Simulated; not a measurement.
**A computed series for SiC: element substitutions**

The reference is SiC in the wurtzite structure (space group P6_3mc, No. 186; a = 3.076 Å, c = 5.048 Å).

Each row replaces one element on all its sites; cell and atoms are relaxed.

Levels (PAW, earlier PAW set): PBEsol (420 eV, no spin-orbit coupling); r2SCAN (500 eV, spin-orbit coupling left out).

Pressures by level, all at the geometries relaxed with PBEsol:

```
case      PBEsol    r2SCAN
-------  -------  --------
base     0.0 GPa   0.0 GPa
Si → Pb  0.0 GPa   1.6 GPa
Si → Mn  0.0 GPa  12.0 GPa
```

The magnetic state is the one reached from the starting moments; the real material's order can differ, and small cells can't hold many antiferromagnetic ones. Single points use the geometry relaxed with PBEsol. Their cutoffs differ, which shifts pressures a little. Stability against distortions was not tested. As relaxed here, PbC and MnC are hypothetical phases, not in the database extracts checked. MnC was run spin-polarised with parallel (ferromagnetic) Mn moments at both levels; the other runs are not spin-polarised. MnC left the wurtzite structure on relaxing: its Mn and C atoms now lie in common flat layers (P6_3/mmc).
